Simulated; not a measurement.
## (MgSe)6/(CdS)6 rock salt (001) superlattice on MgSe (CdS held in this type, which need not be the stable form)

A (001) superlattice of 6 layers of MgSe and 6 of CdS (both in the rock salt type), in-plane lattice that of MgSe; the cell holds Mg6Se6Cd6S6 (CdS held in this type, which need not be the stable form). Offsets are the edge of CdS less that of MgSe.

Values marked by level come from PBE (plane waves to 420 eV, PAW); r2SCAN (plane waves to 500 eV, PAW); HSE06 (plane waves to 420 eV, PAW). Geometries and values that name no level are of the first. Spin–orbit coupling is left out; PBE gaps are too small against experiment. Its k-point mesh 8×8×1, Fermi–Dirac width 0.01 eV. HSE06 ran on meshes of its own (5×5×4); its edges and gaps are taken over the mesh and over extra points off it, mostly where PBE has its edges.

```
Property                                                                 Result
---------------------------------------------------------------------  --------
period                                                                  33.00 Å
in-plane lattice vector                                                 3.895 Å
PBE gap of the superlattice over the mesh and listed points off it      0.38 eV
r2SCAN gap of the superlattice over the mesh and listed points off it   0.82 eV
valence offset, CdS less MgSe (PBE)                                    -0.24 eV
valence offset, CdS less MgSe (HSE06 edges on the PBE line-up)         -0.29 eV
```

```
CELL_PARAMETERS angstrom
      3.89453     0.00000     0.00000
      0.00000     3.89453     0.00000
      0.00000     0.00000    32.99674
ATOMIC_POSITIONS crystal
  Mg 0.00000 0.00000 0.99770
  Se 0.50000 0.50000 0.00028
  Mg 0.50000 0.50000 0.08394
  Se 0.00000 0.00000 0.08272
  Mg 0.00000 0.00000 0.16613
  Se 0.50000 0.50000 0.16685
  Mg 0.50000 0.50000 0.25054
  Se 0.00000 0.00000 0.24982
  Mg 0.00000 0.00000 0.33273
  Se 0.50000 0.50000 0.33395
  Mg 0.50000 0.50000 0.41897
  Se 0.00000 0.00000 0.41638
  Cd 0.00000 0.00000 0.50150
  S  0.50000 0.50000 0.49984
  Cd 0.50000 0.50000 0.58329
  S  0.00000 0.00000 0.58387
  Cd 0.00000 0.00000 0.66699
  S  0.50000 0.50000 0.66666
  Cd 0.50000 0.50000 0.74967
  S  0.00000 0.00000 0.75001
  Cd 0.00000 0.00000 0.83338
  S  0.50000 0.50000 0.83280
  Cd 0.50000 0.50000 0.91517
  S  0.00000 0.00000 0.91683
```
